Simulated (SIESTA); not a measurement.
Band structure of SiSe2 (Ibam, 6 atoms in the cell).

```
SiSe2
1.0
   -3.35598     4.74878     2.95081
    3.35598    -4.74878     2.95081
    3.35598     4.74878    -2.95081
Si Se
2 4
Direct
  0.75000   0.75000   0.00000
  0.25000   0.25000   0.00000
  0.37364   0.68927   0.06291
  0.62636   0.31073   0.93709
  0.12636   0.18927   0.31563
  0.87364   0.81073   0.68437
```

Computed with SIESTA with GGA PBE, numerical atomic orbitals DZP, PseudoDojo PBE standard norm-conserving potentials (rewritten from UPF to PSML).

Settings: XC.functional = GGA; XC.authors = PBE; potentials = PseudoDojo PBE standard; PAO.BasisSize = DZP; PAO.EnergyShift = 0.005 Ry; MeshCutoff = 400 Ry; kgrid.MonkhorstPack = 3 3 3; OccupationFunction = FD; ElectronicTemperature = 10 K; MaxSCFIterations = 150; SCF.Mixer.Method = Pulay; SCF.Mixer.Weight = 0.25; SCF.Mixer.History = 8; SCF.DM.Tolerance = 1.0E-04.

The starting cell comes from a database of computed structures (which also holds hypothetical and non-ambient phases and stackings), without a prior relaxation at this level. Its lattice was rescaled by a random factor within 2.5 % of one. Values carry the incompleteness of an atom-centred basis.

Predict the gap along the standard path and the places of the band edges.

The gap along the path is 2.16 eV, direct at Z to within 0.01 eV.

Levels in eV from the top of the valence band on the path, bands 33 to 37:
| point | 33 | 34 | 35 | 36 | 37 |
|---|---|---|---|---|---|
| Γ | -1.50 | -0.83 | -0.61 | -0.41 | 3.21 |
| X | -1.62 | -1.09 | -1.02 | -0.41 | 2.35 |
| L | -1.48 | -1.15 | -0.97 | -0.37 | 2.53 |
| T | -0.85 | -0.85 | -0.81 | -0.80 | 2.62 |
| W | -0.90 | -0.90 | -0.82 | -0.82 | 2.70 |
| R | -1.15 | -1.15 | -0.66 | -0.66 | 2.70 |
| X1 | -1.62 | -1.09 | -1.02 | -0.41 | 2.35 |
| Z | -2.17 | -1.99 | -1.64 | -0.01 | 2.16 |
| Y | -2.09 | -1.90 | -1.27 | 0.00 | 2.42 |
| S | -1.96 | -1.46 | -0.82 | -0.08 | 3.02 |
| L1 | -1.48 | -1.15 | -0.97 | -0.37 | 2.53 |
| Y1 | -2.09 | -1.90 | -1.27 | 0.00 | 2.42 |

Higher empty bands are left out: an atom-centred basis made for the valence describes them poorly.
